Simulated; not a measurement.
**A computed series for AlN: response to strain**

Take AlN in the wurtzite structure (space group P6_3mc, No. 186) as the base.

```
CELL_PARAMETERS angstrom
      3.13028     0.00000     0.00000
     -1.56514     2.71090     0.00000
      0.00000     0.00000     5.01810
ATOMIC_POSITIONS crystal
  Al 0.66667 0.33333 0.00337
  Al 0.33333 0.66667 0.50337
  N  0.66667 0.33333 0.62183
  N  0.33333 0.66667 0.12183
```

Cartesian axes are those of the cell as printed.

Strains are applied to the cell and any free atomic positions relax; under biaxial strain the out-of-plane vector relaxes too; under stress the whole cell relaxes.

Method: PBE, no spin-orbit coupling.

| change | width of the top valence band | band gap | electron mass | volume per atom |
|---|---|---|---|---|
| base | 2.34 eV | 4.03 eV | – | 10.65 Å³ |
| biaxial strain −2.24 %, plane normal [001], relaxed out of plane | 2.30 eV | 4.38 eV | 0.28 mₑ out of plane, 0.32 mₑ in plane (at Γ) | 10.29 Å³ |
| biaxial strain +0.66 %, plane normal [001], relaxed out of plane | 2.38 eV | 3.90 eV | 0.29 mₑ (at Γ) | 10.75 Å³ |
| biaxial strain +2.26 %, plane normal [001], relaxed out of plane | 2.41 eV | 3.59 eV | 0.28 mₑ (at Γ) | 10.98 Å³ |
| biaxial strain +3.07 %, plane normal [001], relaxed out of plane | 2.40 eV | 3.43 eV | 0.27 mₑ (at Γ) | 11.10 Å³ |
| isotropic strain −1.36 % | 2.41 eV | 4.39 eV | – | 10.22 Å³ |
| isotropic strain +1.80 % | 2.25 eV | 3.58 eV | 0.26 mₑ along c, 0.27 mₑ across (at Γ) | 11.23 Å³ |
| uniaxial strain ε_yy = +3.83 % | – | 3.61 eV | 0.28 mₑ along x, 0.27 mₑ along y, 0.27 mₑ along z (at Γ) | 11.05 Å³ |
| uniaxial stress, 3 GPa compression along z | 2.41 eV | 4.02 eV | 0.29 mₑ (at Γ) | 10.58 Å³ |
| tensor shear ε_xz = +1.52 % | – | 3.99 eV | – | 10.64 Å³ |

Effective masses come from finite differences of ±0.01 Å⁻¹. Beyond what the load breaks, stability against distortions was not tested.
